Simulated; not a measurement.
Seebeck coefficient (μV/K, mean over directions) of n-type BeTe (F-43m) against carrier density, PBEsol with spin-orbit coupling, rigid bands. Computed gap 1.54 eV; densities at which minority carriers matter at this gap, or further valleys turn the trend, are left out. Conductivity mass 0.36 mₑ (harmonic mean over directions), N_c = 2.4e19 cm⁻³ at 300 K.

| electron density | 300 K | 500 K |
|---|---|---|
| 1e16 cm⁻³ | -882 | -950 |
| 1e17 cm⁻³ | -683 | … |
| 1e18 cm⁻³ | -485 | -553 |
| 3e18 cm⁻³ | -391 | -459 |
| 1e19 cm⁻³ | -290 | -356 |
| 3e19 cm⁻³ | -202 | -265 |
| 1e20 cm⁻³ | … | -172 |
| 3e20 cm⁻³ | -64 | … |
| 1e21 cm⁻³ | -33 | -55 |

Question: Complete the blanks.

Answer: 
- 1e17 cm⁻³, 500 K: -751
- 1e20 cm⁻³, 300 K: -118
- 3e20 cm⁻³, 500 K: -102

Rigid bands with a gap fixed in temperature, one relaxation time for all states, no polarons or phonon drag, and whether or not such doping can be reached.
